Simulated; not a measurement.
Response to strain in BaO

Base system: BaO in the rock salt structure (space group Fm-3m, No. 225; a = 5.573 Å). Axes: x, y, z lie along the cube axes.

Strains are applied to the cell and any free atomic positions relax; under biaxial strain the out-of-plane vector relaxes too.

Computed with PBE/PAW, scalar-relativistic without spin-orbit coupling.

Notes on the quantities. energy relative to the base: free energy F.

```json
[
 {"change": "base", "band gap": "2.10 eV", "volume per atom": "21.64 Å³", "energy relative to the base": "0 meV/atom", "gap character": "direct at X"},
 {"change": "biaxial strain −0.68 %, plane normal [001], relaxed out of plane", "band gap": "2.04 eV", "volume per atom": "21.47 Å³", "energy relative to the base": "(withheld)", "gap character": "direct at X"},
 {"change": "biaxial strain +1.38 %, plane normal [001], relaxed out of plane", "band gap": "(withheld)", "volume per atom": "22.01 Å³", "energy relative to the base": "+3.0 meV/atom", "gap character": "direct at M"},
 {"change": "biaxial strain +1.34 %, plane normal [110], relaxed out of plane", "band gap": "2.12 eV", "volume per atom": "22.00 Å³", "energy relative to the base": "+3.0 meV/atom", "gap character": "direct at T"},
 {"change": "isotropic strain −2.60 %", "band gap": "1.82 eV", "volume per atom": "20.00 Å³", "energy relative to the base": "+31 meV/atom", "gap character": "direct at X"},
 {"change": "isotropic strain −2.20 %", "band gap": "1.87 eV", "volume per atom": "20.24 Å³", "energy relative to the base": "+22 meV/atom", "gap character": "direct at X"},
 {"change": "isotropic strain +2.21 %", "band gap": "2.28 eV", "volume per atom": "23.11 Å³", "energy relative to the base": "+19 meV/atom", "gap character": "direct at X"},
 {"change": "uniaxial strain ε_xx = +1.78 %", "band gap": "2.10 eV", "volume per atom": "22.03 Å³", "energy relative to the base": "+2.2 meV/atom", "gap character": "direct at X"},
 {"change": "uniaxial strain ε_yy = −0.58 %", "band gap": "(withheld)", "volume per atom": "21.52 Å³", "energy relative to the base": "+0.3 meV/atom", "gap character": "direct at M"},
 {"change": "uniaxial strain ε_zz = +1.41 %", "band gap": "2.10 eV", "volume per atom": "21.95 Å³", "energy relative to the base": "+1.4 meV/atom", "gap character": "direct at X"}
]
```

Problem. Complete the table.

Solution. 
- biaxial strain −0.68 %, plane normal [001], relaxed out of plane, energy relative to the base: +0.8 meV/atom
- biaxial strain +1.38 %, plane normal [001], relaxed out of plane, band gap: 2.01 eV
- uniaxial strain ε_yy = −0.58 %, band gap: 2.05 eV

A biaxial case was relaxed in a doubled cell and then solved in the primitive one. Whether these cells are dynamically stable was not tested. Labels are those of the standard path for the cell's own space group.
